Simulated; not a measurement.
## C: response to strain

The reference is C in the diamond structure (space group Fd-3m, No. 227; a = 3.5716 Å). Axes: x, y, z lie along the cube axes.

Strains are applied to the cell and any free atomic positions relax; under biaxial strain the out-of-plane vector relaxes too; under stress the whole cell relaxes.

Computed with DFT with PBE, PAW potentials and a 420 eV plane-wave cutoff, without spin-orbit coupling.

Notes on the quantities. energy relative to the base: free energy F.

```tsv
change	band gap	smallest direct gap	volume per atom	gap character	energy relative to the base
base	4.13 eV	5.58 eV	5.69 Å³	indirect, Γ → Γ–X (71 % along)	0 meV/atom
biaxial strain −4.85 %, plane normal [111], relaxed out of plane	4.01 eV	4.50 eV	5.18 Å³	indirect, Γ → F–Γ (17 % along)	+116 meV/atom
isotropic strain +0.23 %	4.11 eV	5.56 eV	5.73 Å³	indirect, Γ → Γ–X (71 % along)	+0.4 meV/atom
isotropic strain +0.33 %	4.11 eV	5.55 eV	5.75 Å³	indirect, Γ → Γ–X (71 % along)	+0.7 meV/atom
uniaxial stress, 8 GPa tension along x	4.01 eV	5.49 eV	5.73 Å³	indirect, Γ → Γ–X (75 % along)	+1.1 meV/atom
uniaxial stress, 8 GPa compression along x	3.92 eV	5.44 eV	5.66 Å³	indirect, Γ → Γ–M (71 % along)	+1.1 meV/atom
```

Beyond what the load breaks, stability against distortions was not tested. Labels are those of the standard path for the cell's own space group.
